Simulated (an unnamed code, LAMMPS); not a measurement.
Liquid Si, 1000 atoms, one frame of classical dynamics at 1800 K, cell scaled from the potential's lattice parameter to the PBE one and held

Cell 26.58 × 26.58 × 26.58 Å, Si1000, 1000 atoms. Prepared with modified Tersoff potential of Kumagai et al. (Si.tersoff.mod) run with LAMMPS: 30 ps at 1800 K at fixed volume, last frame. 

The numbers are results of PBE, support functions at accuracy medium on the grid of 420 eV (PAW; the unnamed code), not measurements.

Basis: localised support functions (accuracy medium) on a full density matrix. k-points: zone centre alone; occupations: Fermi-Dirac, 0.16 eV; spin polarisation not allowed. Scalar-relativistic, no spin-orbit coupling.

energy of this one frame (with the electrons' smearing term) over the static perfect crystal, per atom: 0.554 eV/atom
electronic character of the cell: no gap resolved at this smearing
coordination (neighbours within 2.804 Å): 0.8 % 2-fold, 8.8 % 3-fold, 41.3 % 4-fold, 37.3 % 5-fold, 10.9 % 6-fold, 0.9 % 7-fold
Si-Si bonds, mean ± spread: 2.509 ± 0.154 Å
bond angles, mean ± spread: 104.3° ± 26.6°
pressure (static part): -1.08 GPa
cost of the final run: very roughly 5 core-hours, 16 SCF iterations, 19 GiB
